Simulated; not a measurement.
Cu on the Mo site (Cu_Mo) in bcc Mo (start: the Mo site; 54-site cell, 4×4×4 shifted sampling), host crystal and elements as references (Δμ(Mo) = 0.00 eV, Δμ(Cu) = 0.00 eV; Cu taken from its element, since no compound that bounds it was computed at this level; only phases computed here count, gases as isolated molecules at 0 K). The numbers are results of PBE, PAW (plane waves to 420 eV), not measurements. In charge state 0 (not spin-polarised) the formation energy is 1.04 eV. The crystal has 6.33 × 10^22 Mo sites per cm³.

Q: Estimate the equilibrium concentration at 900 K in the dilute limit, leaving out vibrational entropy and degeneracy.

A: kT = 0.0776 eV; c = N exp(−E_f / kT) = 6.33 × 10^22 × exp(−13.4) ≈ 9 × 10^16 cm^-3. An error of 0.2 eV in E_f moves this by a factor of 13.
